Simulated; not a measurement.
Consider the formation energy of FeNi3 (Cu3Au type, Pm-3m) from the elements. Reaction: Fe (bcc) + 3 Ni (fcc) → FeNi3 (Cu3Au type). A negative value means that the right-hand side lies lower. The value is per atom of the solid.

FeNi3 (Cu3Au type, Pm-3m), 4 atoms in the cell; spin state with PBE: net moment 4.8 μB a cell, k-point mesh 14×14×14 on the run's own vectors.
```yaml
crystal:
  lattice:
    - [3.54500, 0.00000, 0.00000]
    - [0.00000, 3.54500, 0.00000]
    - [0.00000, 0.00000, 3.54500]
  atoms:
    - { symbol: Fe, position: [0.00000, 0.00000, 0.00000] }
    - { symbol: Ni, position: [0.00000, 0.50000, 0.50000] }
    - { symbol: Ni, position: [0.50000, 0.00000, 0.50000] }
    - { symbol: Ni, position: [0.50000, 0.50000, 0.00000] }
```

Fe (bcc, Im-3m), 1 atom in the cell; spin state with PBE: net moment 2.2 μB a cell, k-point mesh 30×30×30 on the run's own vectors. Conventional cell: a = 2.8320 Å, b = 2.8320 Å, c = 2.8320 Å, α = 90.00°, β = 90.00°, γ = 90.00°.

Ni (fcc, Fm-3m), 1 atom in the cell; spin state with PBE: net moment 0.6 μB a cell, k-point mesh 30×30×30 on the run's own vectors. Conventional cell: a = 3.5208 Å, b = 3.5208 Å, c = 3.5208 Å, α = 90.00°, β = 90.00°, γ = 90.00°.

Plane-wave PAW calculations with the program, its default PAW set, cutoff 500 eV. The structures are at rest with PBE; other levels are single points on them. Neutral cells; Fermi-Dirac smearing of at most 0.10 eV in the solids, energies taken to zero width. The lattices are those relaxed with PBE, so at other levels the solids can be strained. A dispersion term (D3(BJ), or D4 for r2SCAN) was computed beside these levels and is taken off wherever the name lacks it. Nuclei at rest; no vibrational terms. Spin states are those reached from the starting moments, not proven ground states. The state moves with the level: FeNi3 (Cu3Au type) has a net moment of 5.3 μB with r2SCAN and 4.8 μB with PBE; Fe (bcc) has a net moment of 2.6 μB with r2SCAN and 2.2 μB with PBE. Where moments are parallel, another order may lie lower.

Question: Estimate the value that r2SCAN returns for this input.

Answer: -0.13 eV/atom, for Fe (bcc) + 3 Ni (fcc) → FeNi3 (Cu3Au type).
